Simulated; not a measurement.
Output of a run (abridged):

```
WARN basis.ecutwfc = 420 eV, the default
WARN dft: RAYON_NUM_THREADS=1 ignored (pool sized by the plan → 1); use --threads N
Pseudopotentials: kind: paw
Pseudopotential: Cd, paw, valence charge 20
Crystal: 12 atoms, lattice volume = 567.776 Å³
Basis set: ecut = 420 eV, 11083 PW (Γ), exchange–correlation on 72×90×240 points (8 copies of the dense FFT grid, shifted against one another)
Bands: 144, of which v1, the nominal top of the filled ones, is band 120 counted from 1 (119 counted from 0)
Symmetry: 1 space group operations
k-points: 11 of 20 (time reversal used)
Initial density: superposition of atomic densities (neutral atoms: chi_scale 0, normalization atom)
Initial wavefunctions: pseudopotential atomic-orbital guess
Eigensolver: davidson
Functional: x = pbe(κ = 0.804, μ = 0.2195149727645171), c = pbe(β = 0.06672455060314922)
iter 1 solved again at ethr=8.14e-4 eV; its pass at ethr=3.10e-3 eV (dr2=1.95e0 eV) is discarded
SCF iter   1: F=—  HF=-99052.173431 eV  |F-HF|=—  |Δ(HF+E_count)|=         —  Δρ=1.60e-2  dr2=2.01e0  ethr=8.14e-4  p=0.000 e·Å  D=1.62e-13 V/Å  ΔV_dip=-0.00 eV  dr2_dipole=3.71e-12  V_vac-E_F(+/−)=3.77/3.77 eV  ⟨swp⟩=3.5  Hψ=7916  notcnv=0
all-band conjugate gradients solve this SCF's bands
efield: sawtooth ramp at fractional position 0.9500 (placed from the atoms, in the widest stretch of the axis that holds none …
preconditioner: auto → LDOS
SCF iter   2: F=—  HF=-99052.185633 eV  |F-HF|=—  |Δ(HF+E_count)|=   1.22e-2  S|Δr|=    0.00e0  Δρ=1.86e-2  dr2=1.45e0  ethr=8.14e-4  p=-0.000 e·Å  D=-8.57e-6 V/Å  ΔV_dip=0.00 eV  dr2_dipole=5.40e-8  V_vac-E_F(+/−)=3.87/3.87 eV  ⟨swp⟩=3.5  Hψ=3259  notcnv=0
SCF iter   3: F=—  HF=-99051.708619 eV  |F-HF|=—  |Δ(HF+E_count)|=   4.77e-1  S|Δr|=    0.00e0  Δρ=4.05e-3  dr2=1.00e-1  ethr=6.02e-4  p=-0.000 e·Å  D=-1.04e-5 V/Å  ΔV_dip=0.00 eV  dr2_dipole=3.03e-7  V_vac-E_F(+/−)=3.85/3.85 eV  ⟨swp⟩=2.0  Hψ=3088  [...]
SCF iter   4: F=—  HF=-99051.687932 eV  |F-HF|=—  |Δ(HF+E_count)|=   2.07e-2  S|Δr|=    0.00e0  Δρ=7.09e-4  dr2=4.82e-3  ethr=4.19e-5  p=-0.000 e·Å  D=-3.30e-6 V/Å  ΔV_dip=0.00 eV  dr2_dipole=2.36e-8  V_vac-E_F(+/−)=3.86/3.86 eV  ⟨swp⟩=2.0  Hψ=2112  [...]
SCF iter   5: F=—  HF=-99051.689303 eV  |F-HF|=—  |Δ(HF+E_count)|=   1.37e-3  S|Δr|=    0.00e0  Δρ=4.03e-4  dr2=1.15e-3  ethr=2.01e-6  p=-0.000 e·Å  D=-2.51e-6 V/Å  ΔV_dip=0.00 eV  dr2_dipole=4.76e-8  V_vac-E_F(+/−)=3.85/3.85 eV  ⟨swp⟩=2.0  Hψ=2190  [...]
SCF iter   6: F=—  HF=-99051.689030 eV  |F-HF|=—  |Δ(HF+E_count)|=   2.73e-4  S|Δr|=    0.00e0  Δρ=9.85e-5  dr2=5.59e-5  ethr=4.78e-7  p=-0.000 e·Å  D=-1.43e-6 V/Å  ΔV_dip=0.00 eV  dr2_dipole=2.96e-9  V_vac-E_F(+/−)=3.85/3.85 eV  ⟨swp⟩=2.0  Hψ=2320  [...]
SCF iter   7: F=—  HF=-99051.688942 eV  |F-HF|=—  |Δ(HF+E_count)|=   8.80e-5  S|Δr|=    0.00e0  Δρ=4.66e-5  dr2=1.79e-5  ethr=2.33e-8  p=-0.000 e·Å  D=-5.63e-7 V/Å  ΔV_dip=0.00 eV  dr2_dipole=9.36e-10  V_vac-E_F(+/−)=3.85/3.85 eV  ⟨swp⟩=2.0  Hψ=2601 [...]
SCF iter   8: F=—  HF=-99051.688942 eV  |F-HF|=—  |Δ(HF+E_count)|=   1.25e-7  S|Δr|=    0.00e0  Δρ=1.52e-5  dr2=1.21e-6  ethr=7.46e-9  p=-0.000 e·Å  D=-2.29e-7 V/Å  ΔV_dip=0.00 eV  dr2_dipole=3.82e-11  V_vac-E_F(+/−)=3.85/3.85 eV  ⟨swp⟩=2.0  Hψ=2325 [...]
SCF iter   9: F=—  HF=-99051.688942 eV  |F-HF|=—  |Δ(HF+E_count)|=   1.18e-7  S|Δr|=    0.00e0  Δρ=3.93e-6  dr2=1.02e-7  ethr=5.04e-10  p=-0.000 e·Å  D=-1.03e-7 V/Å  ΔV_dip=0.00 eV  dr2_dipole=9.94e-13  V_vac-E_F(+/−)=3.85/3.85 eV  ⟨swp⟩=2.0  [...]
SCF iter  10: F=-99051.688942 eV  HF=-99051.688942 eV  |F-HF|=3.00e-9  |Δ(HF+E_count)|=   5.77e-8  S|Δr|=    0.00e0  Δρ=1.60e-6  dr2=1.91e-8  ethr=4.17e-11  p=-0.000 e·Å  D=-3.71e-8 V/Å  ΔV_dip=0.00 eV  dr2_dipole=7.20e-13  V_vac-E_F(+/−)=3.85/3.85 [...]
WARN: efield: at this solve's end the planar-averaged density reaches 1.92e-4 e/Å³ inside the ramp window [0.8941, 0.1059] (bound 1e-5 e/Å³) …
SCF 1 converged in 10 iterations: F = -99051.688942 eV  dr2 = 1.91e-8
SCF converged after 10 iterations
Stability not checked (fill_not_monotonic)
Free energy (F): -99051.688942 eV
Harris-Foulkes:  -99051.688942 eV  (|F-HF|=3.00e-9)
Internal energy: -99051.683508 eV  (E = F + TS)
E sigma→0 (E₀):  -99051.687131 eV
Entropy (-TS):   -0.005434 eV (-0.453 meV/atom)
Fermi energy:    4.602018 eV
Step filling:    the computed levels leave a gap of 0.0212 eV = 0.2 smearing widths
Dipole field:    D = 0.000001 V/Å  (p = 0.000002 e·Å, saw-weighted, corrected)
Work function:   Φ+ = withheld (plateau slope 1.8e-2 eV/Å)   Φ− = withheld (plateau slope 1.8e-2 eV/Å)
Levels:          The Fermi level and band energies are counted from a zero that moves with the ramp; work functions are not
Vacuum region:   at the solve's end the planar-averaged density reaches 1.92e-4 e/Å³ inside the ramp window [0.8941, 0.1059] (bound 1e-5 e/Å³)
--- Per-component energies (eV) ---
  E_band       = -7095.182906
  E_kinetic    = 5289.136743
  E_local      = -169513.459859  (includes V_loc(G=0)·N_el)
  E_nonlocal   = 1420.505875
  E_hartree    = 82367.032287
  E_xc         = -1880.709378
  E_vxc        = -2355.175618  (∫ρ·V_xc dr)
  E_paw        = -49178.201753  (= ΣΔE_a)
  E_vpaw       = -6670.236990  (= ΣTr[D̂ρ^β])
  E_aug_tail   = 0.004253  (compensation charges beyond the density's cutoff)
  E_efield     = 0.000000  (sawtooth field / dipole correction)
  E_vefield    = 0.000000  (∫n·V_field dr)
  E_ewald      = 32444.008324
  E_smearing   = -0.005434  (= −TS)
  E_closure    = 0.000000  (closes the sum)
  Σ components = -99051.688942   (vs F -99051.688942, Δ=0.00e0)
--- Forces (eV/Å), atoms counted from 1 ---
  atom   1  Cd    -0.05623097     0.09862222    -0.03918770
  atom   2  Cd     0.08568461     0.08196156    -0.23966419
  atom   3  Cd    -0.01682518     0.01421502    -0.36575978
  atom   4  Cd     0.06879258     0.11408717    -0.35899055
  atom   5  Cd    -0.08299760    -0.08350892     0.15469065
  atom   6  Cd     0.07919128     0.01191636     0.08327939
  atom   7  Cd    -0.07919157    -0.01191589    -0.08327916
  atom   8  Cd     0.08299768     0.08350864    -0.15469039
  atom   9  Cd    -0.06879253    -0.11408701     0.35899039
  atom  10  Cd     0.01682486    -0.01421541     0.36575908
  atom  11  Cd    -0.08568455    -0.08196129     0.23966446
  atom  12  Cd     0.05623092    -0.09862216     0.03918722
  max |Σ_I F_I| component: 5.94e-7 eV/Å
--- Band table (eV; the first three rows and the last of 11) ---
  k-point 0: bands = ["-98.4115", "-98.4114", "-98.3875", "-98.3873", "-98.3108", "-98.3108", "-98.3081", "-98.3081", "-98.1481", "-98.1481", "-98.1085", "-98.1085", "-59.4735", "-59.4730", "-59.4577", "-59.4574", "-59.4499", "-59.4484", "-59.4480", [...]
  k-point 1: bands = ["-98.4115", "-98.4114", "-98.3875", "-98.3874", "-98.3108", "-98.3108", "-98.3081", "-98.3081", "-98.1481", "-98.1481", "-98.1085", "-98.1085", "-59.4735", "-59.4730", "-59.4577", "-59.4573", "-59.4497", "-59.4484", "-59.4477", [...]
  k-point 2: bands = ["-98.4115", "-98.4114", "-98.3874", "-98.3874", "-98.3108", "-98.3108", "-98.3081", "-98.3081", "-98.1481", "-98.1481", "-98.1085", "-98.1085", "-59.4735", "-59.4730", "-59.4577", "-59.4572", "-59.4497", "-59.4481", "-59.4478", [...]
  k-point 10: bands = ["-98.4114", "-98.4113", "-98.3875", "-98.3874", "-98.3108", "-98.3108", "-98.3081", "-98.3081", "-98.1481", "-98.1481", "-98.1085", "-98.1085", "-59.4751", "-59.4746", "-59.4588", "-59.4585", "-59.4494", "-59.4477", [...]
```

The structure:

```
CELL_PARAMETERS angstrom
      5.17649     0.00000     0.00000
     -2.58824     6.13087     0.00000
      0.00000     0.00000    17.89040
ATOMIC_POSITIONS crystal
  Cd 0.78263 0.23193 0.27948
  Cd 0.68445 0.70223 0.31957
  Cd 0.25293 0.17253 0.35967
  Cd 0.15474 0.64282 0.39976
  Cd 0.72323 0.11312 0.43986
  Cd 0.62504 0.58341 0.47995
  Cd 0.19352 0.05371 0.52005
  Cd 0.09534 0.52401 0.56014
  Cd 0.66382 0.99430 0.60024
  Cd 0.56563 0.46460 0.64033
  Cd 0.13411 0.93489 0.68043
  Cd 0.03593 0.40519 0.72052
```

Problem. What input produced this log?

Solution. Other spellings and defaults could give the same log, and not every line can be read from it. The input that was run (DFT, PBE, plane waves, PAW files):

Input:
```yaml
# Cd
crystal:
  lattice:
    - [5.176487, 0.000000, 0.000000]
    - [-2.588244, 6.130866, 0.000000]
    - [0.000000, 0.000000, 17.890400]
  atoms:
    - { symbol: Cd, position: [0.782633, 0.231933, 0.279479] }
    - { symbol: Cd, position: [0.684448, 0.702229, 0.319574] }
    - { symbol: Cd, position: [0.252929, 0.172525, 0.359668] }
    - { symbol: Cd, position: [0.154744, 0.642821, 0.399762] }
    - { symbol: Cd, position: [0.723225, 0.113117, 0.439856] }
    - { symbol: Cd, position: [0.625040, 0.583413, 0.479950] }
    - { symbol: Cd, position: [0.193521, 0.053709, 0.520050] }
    - { symbol: Cd, position: [0.095336, 0.524005, 0.560144] }
    - { symbol: Cd, position: [0.663817, 0.994301, 0.600238] }
    - { symbol: Cd, position: [0.565632, 0.464597, 0.640332] }
    - { symbol: Cd, position: [0.134113, 0.934893, 0.680426] }
    - { symbol: Cd, position: [0.035928, 0.405189, 0.720521] }
kpoints:
  mp_grid: { grid: [5, 4, 1] }
hamiltonian:
  xc: pbe
  pseudopotentials: { paw: { folder: ./paw }, kind: paw }
efield:
  axis: 3
  dipole_correction: true
scf:
  occupations: { method: cold, width: 0.1 eV }
output:
  forces: true
  eigenvalues: true
```

The starting cell comes from a database of computed structures (which also holds hypothetical and non-ambient phases and stackings), without a prior relaxation at this level. The slab is cut from that crystal, and its faces are unrelaxed. Its lattice was rescaled in the plane by a random factor within 2.5 % of one.

The program is an electronic-structure code.
